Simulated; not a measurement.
By hand: energy of configuration A over configuration B

Consider the energy of configuration A over configuration B. The value is E(A) − E(B).

A: a slab of Si3N4 (P6₃/m) cut along (1 0 -1 0), 100 atoms, rectangular cell of 7.62 × 8.73 Å (66.5 Å²), symmetry P1 within 0.02 Å, 15.3 Å thick under 16 Å of vacuum, in-plane vectors held at the crystal's; planes from bottom to top: H6N3 | Si3H3 | N9 | Si6 | N6 | Si6 | N9 | Si3 × 2 | Si6N9 | H8N6 | AlH | CH2 | C2H4 | H3, its two faces unlike (dipole correction applied); added, foreign or displaced atoms, above the top plane and below the bottom plane and within the planes: NH2 bound through N to 1 Si at 1.72 Å; eight times H bound to 1 N at 1.02 Å; H bound to 1 N at 1.04 Å; two times H bound to 1 N at 1.03 Å; NH2 bound through N to 1 Si at 1.74 Å; NH2 bound through N to 1 Si at 1.75 Å and others; spin state with PBE: run without spin.

B: a slab of Si3N4 (P6₃/m) cut along (1 0 -1 0), 100 atoms, rectangular cell of 7.62 × 8.73 Å (66.5 Å²), symmetry P1 within 0.02 Å, 16.0 Å thick under 16 Å of vacuum, in-plane vectors held at the crystal's; planes from bottom to top: H6N3 | Si3H3 | N9 | Si6 | N6 | Si6 | N9 | Si3 × 2 | Si6N9 | H11N6 | C2H4Al | CH2 | H, its two faces unlike (dipole correction applied); added, foreign or displaced atoms, above the top plane and below the bottom plane and within the planes: NH2 bound through N to 1 Si at 1.72 Å; ten times H bound to 1 N at 1.02 Å; NH2 bound through N to 1 Si at 1.74 Å; H bound to 1 N at 1.04 Å; H bound to 1 N at 1.03 Å; NH2 bound through N to 1 Si at 1.75 Å and others; spin state with PBE: run without spin.

Method: PAW, neutral cells at 0 K with nuclei at rest, on structures from PBE+D3(BJ). The program runs with its default PAW set. Other levels take these structures. The lattices are those relaxed with PBE+D3(BJ), so at other levels the solids can be strained, which adds to the spread. Larger cells are relaxed from a start prepared with the learned potential CHGNet, on a coarser mesh till forces fall under 0.03 eV/Å, which some starts already meet. The PAW files were made for PBE and serve at the other functionals too. Space groups of crystals are read within 0.01 Å.

Total energies of the cells in eV, at zero smearing width. They compare only within one column; the weights balance every element.

```csv
cell,atoms,weight,PBE+D3(BJ),LDA
A: Si3N4(1 0 -1 0) slab with C2H6Al + CH4 + 11 H + 3 NH2,100,+1,-35105.37039,-33887.15310
B: Si3N4(1 0 -1 0) slab with C3H9Al + 12 H + 3 NH2,100,−1,-35104.32261,-33886.32579
```

PBE+D3(BJ): (-35105.37039) − (-35104.32261) = -1.048 eV.

LDA: (-33887.15310) − (-33886.32579) = -0.827 eV.
